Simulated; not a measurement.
# BaAg2GeS4, response to strain

The reference is BaAg2GeS4 (space group I-42m, No. 121; a = 6.726 Å, c = 8.050 Å).

Strains are applied to the cell and any free atomic positions relax.

Method: PBEsol (PAW, no spin-orbit coupling).

```json
[
 {"isotropic strain (%)": "0", "band gap (eV)": "0.48"},
 {"isotropic strain (%)": "0.75", "band gap (eV)": "0.44"},
 {"isotropic strain (%)": "1.5", "band gap (eV)": "0.41"},
 {"isotropic strain (%)": "2.25", "band gap (eV)": "?"},
 {"isotropic strain (%)": "3", "band gap (eV)": "0.35"}
]
```

Fit E_g = E₀ + Dε (ε in %) to the rows shown and predict the withheld row.

Least squares on the printed values gives E₀ = 0.48 eV, D = -42.7 meV per % of strain (largest residual 0.00 eV); this predicts 0.38 eV, and the run gives 0.38 eV, in agreement.

No phonon test of stability was made.
